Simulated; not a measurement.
# A computed series for GaN: response to strain

Start from GaN in the wurtzite structure (space group P6_3mc, No. 186).

```
CELL_PARAMETERS angstrom
      3.18258     0.00000     0.00000
     -1.59129     2.75619     0.00000
      0.00000     0.00000     5.18543
ATOMIC_POSITIONS crystal
  Ga 0.33333 0.66667 0.00019
  Ga 0.66667 0.33333 0.50019
  N  0.33333 0.66667 0.37681
  N  0.66667 0.33333 0.87681
```

Cartesian axes are those of the cell as printed.

Strains are applied to the cell with its other strains held at zero, and any free atomic positions relax.

Computed with PBEsol (PAW; 420 eV plane waves; no spin-orbit coupling).

Notes on the quantities. energy relative to the base: free energy F.

```tsv
case	electron mass	hole mass	energy relative to the base
base	0.16 mₑ along c, 0.17 mₑ across (at Γ)	–	0 meV/atom
uniaxial strain ε_xx = +0.60 %	0.15 mₑ along z, 0.17 mₑ across (at Γ)	0.17 mₑ along y, 2.1 mₑ across (at Γ)	+0.4 meV/atom
uniaxial strain ε_xx = +1.20 %	0.15 mₑ along z, 0.17 mₑ across (at Γ)	0.16 mₑ along y, 2.1 mₑ across (at Γ)	+1.7 meV/atom
uniaxial strain ε_xx = +1.80 %	0.15 mₑ along z, 0.16 mₑ across (at Γ)	0.16 mₑ along y, 2.1 mₑ across (at Γ)	+3.8 meV/atom
uniaxial strain ε_xx = +2.40 %	0.15 mₑ along z, 0.16 mₑ across (at Γ)	not resolved	+6.8 meV/atom
uniaxial strain ε_xx = +3.00 %	0.14 mₑ along z, 0.16 mₑ across (at Γ)	0.15 mₑ along y, 2.1 mₑ across (at Γ)	+10 meV/atom
```

The levels and masses belong to the bands next to the band gap. Effective masses come from finite differences of ±0.01 Å⁻¹, which leave heavy hole masses open to numerical noise. In the unstrained crystal two valence bands, one light and one heavy across c, meet at the top, so no single hole mass is given. Stability against distortions was not tested.
